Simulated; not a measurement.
Symmetric slabs, relaxed from ideal cuts in 1x1 cells, of II-VI compounds: ionisation potential (eV) by functional, in the program (plane waves, PAW). All structures are PBE's; the other columns are single points with references at the same level. No spin-orbit coupling, Hubbard U or dispersion. HSE06 ran on coarser k-meshes, so part of its shift is the mesh's. A star marks a polymorph or high-symmetry phase that is not the 0 K ground state. CdSe's wurtzite and zinc-blende forms are nearly equal in energy, and neither is starred.

```tsv
system	PBE	LDA	PBEsol	RPBE	r2SCAN	HSE06
wurtzite ZnS* (11-20) (cut with 2 S + 2 Zn on top), ideal cut with outer spacing 1.92 Å	6.03	6.22	6.03	5.96	6.32	6.76
zinc-blende CdS* (110) (cut with Cd + S on top), ideal cut with outer spacing 2.10 Å	6.04	6.22	6.04	5.98	6.34	6.70
wurtzite CdS (10-10) (cut with Cd + S on top), ideal cut with outer spacing 1.21 Å	6.08	6.27	[?]	6.01	6.38	6.76
wurtzite CdS (11-20) (cut with 2 Cd + 2 S on top), ideal cut with outer spacing 2.10 Å	6.03	6.21	6.03	5.96	[?]	–
wurtzite CdSe (11-20) (cut with 2 Cd + 2 Se on top), ideal cut with outer spacing 2.19 Å	5.75	–	–	–	–	–
wurtzite ZnO (10-10) (cut with O + Zn on top), ideal cut with outer spacing 0.95 Å	6.02	6.43	6.08	5.85	6.29	[?]
zinc-blende ZnSe (110) (cut with Se + Zn on top), ideal cut with outer spacing 2.03 Å	5.67	5.88	5.70	5.61	6.00	6.34
wurtzite CdSe (10-10) (cut with Cd + Se on top), ideal cut with outer spacing 1.27 Å	5.72	–	–	–	–	–
wurtzite ZnO (11-20) (cut with 2 O + 2 Zn on top), ideal cut with outer spacing 1.64 Å	6.07	6.47	6.13	5.91	6.34	7.15
zinc-blende CdSe (110) (cut with Cd + Se on top), ideal cut with outer spacing 2.19 Å	5.84	–	–	–	–	–
wurtzite ZnS* (10-10) (cut with S + Zn on top), ideal cut with outer spacing 1.11 Å	6.07	6.27	6.08	6.00	6.37	6.81
zinc-blende ZnS (110) (cut with S + Zn on top), ideal cut with outer spacing 1.92 Å	6.08	6.27	6.08	6.01	6.37	6.81
```

Task: Complete the blanks.

Result: 
- wurtzite CdS (10-10) (cut with Cd + S on top), ideal cut with outer spacing 1.21 Å, PBEsol: 6.09
- wurtzite CdS (11-20) (cut with 2 Cd + 2 S on top), ideal cut with outer spacing 2.10 Å, r2SCAN: 6.33
- wurtzite ZnO (10-10) (cut with O + Zn on top), ideal cut with outer spacing 0.95 Å, HSE06: 7.11

The rows are a random draw from the class, without slabs that broke up, higher cuts of a face and adsorbates that left their site. Mean shift from PBE over these rows: LDA 0.24 eV (from 0.18 to 0.41, 9 rows); PBEsol 0.02 eV (from 0.00 to 0.06, 9 rows); RPBE -0.09 eV (from -0.17 to -0.06, 9 rows); r2SCAN 0.30 eV (from 0.27 to 0.32, 9 rows); HSE06 0.80 eV (from 0.66 to 1.09, 8 rows).

The program is a first-principles code.
